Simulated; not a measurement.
## PtSe2: axis ratio against pressure

PtSe2 (1T layered, P-3m1, 18.685 Å³/atom at rest, c along z) under hydrostatic pressure, with the cell free. PBEsol-D3(BJ) in a plane-wave DFT program (PAW, default set), 420 eV, 14×14×10 Γ-centred mesh, Fermi-Dirac smearing 0.05 eV; ions are relaxed within the symmetry of each cell.

Here P stands for pressure and y for c/a.

| pressure (GPa) | c/a |
|---|---|
| -2.0 | 1.259 |
| -1.0 | 1.247 |
| 0.0 | 1.238 |
| 0.3 | 1.236 |
| 0.7 | 1.233 |
| 1.5 | 1.227 |
| 3.0 | 1.217 |
| 7.5 | ? |

The 7 complete rows are fitted with a straight line, y against P. Means: P 0.35714, y 1.2367. About the means, the sum of products is -0.13139 and the sum of squares of P is 15.937; the slope is their ratio. Least squares gives y = 1.2397 - 0.00824·P. Residuals (row less fit): 0.0028, -0.0009, -0.0017, -0.0012, -0.0009, -0.0003, 0.0020; standard error 0.0019 (degrees of freedom: 5).

Problem. What does the fit predict for y at P = 7.5, and how far is the calculated value from it?

Solution. y = 1.2397 - 0.00824 × 7.5 = 1.1779. The calculation gives 1.195, 0.0171 above the prediction (26.7 % of the range of y once this row is included). The row lies outside the fitted rows, so this is an extrapolation. From the scatter of the fitted rows alone, a prediction at this place has a standard error of 0.0040, so the miss is 4.3 times that.

One order more, fitted to all 9 runs of the series, follows each far more closely than this miss, so the miss comes mostly from the curvature of a smooth law. This level leaves no gap over 0.05 eV at pressure -2.0, -1.0, 0.0, 0.3, 0.7, 1.5, 3.0, 7.5, where the mesh may be coarse. Other structures, which can take over under pressure, weren't tried. Rows are the converged runs of the series near zero and its far end; series whose fitted rows scatter by over a few per cent of the range, as at a crossing or softening among them, aren't shown in this form. Most that stay on the fit to the last digits aren't either.
